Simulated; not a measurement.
## MgF2 (Pa-3, No. 205, 12 atoms in the cell; start mp-1746; a measured phase of this formula has another space group)

These are LDA (PAW) values and carry that method's errors.

Settings: plane-wave cutoff 520 eV, 8×8×8 k mesh, Fermi–Dirac smearing 0.01 eV, scalar-relativistic PAW data made under PBE.

Cell (relaxed at this level):

```yaml
crystal:
  lattice:
    - [4.86788, 0.00000, 0.00000]
    - [0.00000, 4.86788, 0.00000]
    - [0.00000, 0.00000, 4.86788]
  atoms:
    - { symbol: Mg, position: [0.00000, 0.50000, 0.50000] }
    - { symbol: Mg, position: [0.50000, 0.50000, 0.00000] }
    - { symbol: Mg, position: [0.50000, 0.00000, 0.50000] }
    - { symbol: Mg, position: [0.00000, 0.00000, 0.00000] }
    - { symbol: F, position: [0.34101, 0.15899, 0.84101] }
    - { symbol: F, position: [0.65899, 0.84101, 0.15899] }
    - { symbol: F, position: [0.15899, 0.84101, 0.34101] }
    - { symbol: F, position: [0.84101, 0.15899, 0.65899] }
    - { symbol: F, position: [0.84101, 0.34101, 0.15899] }
    - { symbol: F, position: [0.15899, 0.65899, 0.84101] }
    - { symbol: F, position: [0.65899, 0.65899, 0.65899] }
    - { symbol: F, position: [0.34101, 0.34101, 0.34101] }
```

For MgF2 (Pa-3, No. 205, 12 atoms in the cell; start mp-1746; a measured phase of this formula has another space group), the band gap is 7.10 eV (direct).

Computed values are for the static lattice.

Computing time: around 30 core-seconds (rough).

A start named mp-… is a Materials Project structure, which need not be a measured phase.
